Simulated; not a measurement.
A structure of SnSe2 on ZrSe2 (ZrSe2 octahedral (1T); SnSe2 octahedral (1T); layers strained to one cell) off equilibrium:

```xyz
6
Lattice="3.7550 0.0000 0.0000 -1.8775 3.2520 0.0000 0.0000 0.0000 27.4400" Properties=species:S:1:pos:R:3 pbc="T T T"
Se     1.8775     1.0840     9.0000
Zr     0.0000     0.0000    10.5800
Se     0.0000     2.1680    12.1600
Se     1.8775     1.0840    15.2600
Sn     0.0000     2.1680    16.8500
Se     0.0000     0.0000    18.4400
```

These are PBE+D3(BJ) (plane waves to 420 eV, PAW) values and carry that method's errors. Spin–orbit coupling is left out. Its k-point mesh 9×9×1, Fermi–Dirac width 0.01 eV. A dipole correction is on.

Q: What forces act on the atoms (eV/Å, in the order given)?

A: 
```
atom     Fx     Fy      Fz
----  -----  -----  ------
Se1   0.000  0.000  -0.138
Zr2   0.000  0.000   0.046
Se3   0.000  0.000   0.165
Se4   0.000  0.000  -0.376
Sn5   0.000  0.000  -0.022
Se6   0.000  0.000   0.325
```
